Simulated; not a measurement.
The starting structures come from a database of crystals and need not be the phases stable at ambient conditions.

Evanescent states of ZnCu₂GeS₄ (I-42m, not sure to be the ambient phase, 8 atoms a cell, 18.4 Å³ an atom) along the normal of (110)

The numbers are results of PBEsol (plane waves, PAW), not measurements.

No gap correction and no spin-orbit coupling.

Energies count from the valence-band top; κ is the least over a 6×6 mesh across the current.

```tsv
E (eV)	κ (1/Å)	where
0.03	0.025	Γ
0.07	0.040	Γ
0.12	[?]	Γ
0.17	[?]	Γ
0.23	[?]	Γ
0.28	[?]	Γ
0.33	0.043	Γ
0.38	0.032	Γ
```

### Question
Some entries are withheld; supply them.

### Answer

- 0.12, κ (1/Å): 0.048
- 0.17, κ (1/Å): 0.051
- 0.23, κ (1/Å): 0.052
- 0.28, κ (1/Å): 0.050
